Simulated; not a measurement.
**A computed series for InAgTe2: response to strain**

The reference is InAgTe₂ in the chalcopyrite structure (space group I-42d, No. 122; a = 6.4319 Å, c = 12.7658 Å). Axes: x, y, z lie along a, b, c of the conventional cell.

Strains are applied to the cell and any free atomic positions relax; under biaxial strain the out-of-plane vector relaxes too.

Computed with PBEsol (PAW, no spin-orbit coupling).

Candidates:
(a) biaxial strain +2.25 %, plane normal [001], relaxed out of plane
(b) biaxial strain +0.75 %, plane normal [001], relaxed out of plane
(c) biaxial strain +1.50 %, plane normal [001], relaxed out of plane

Notes on the quantities. energy relative to the base: free energy F.

**Question.** Order them by energy relative to the base, highest first.

**Answer.** (a) biaxial strain +2.25 %, plane normal [001], relaxed out of plane (+4.2 meV/atom), (c) biaxial strain +1.50 %, plane normal [001], relaxed out of plane (+1.9 meV/atom), (b) biaxial strain +0.75 %, plane normal [001], relaxed out of plane (+0.5 meV/atom)

Whether these cells are dynamically stable was not tested. The final runs are not spin-polarised.
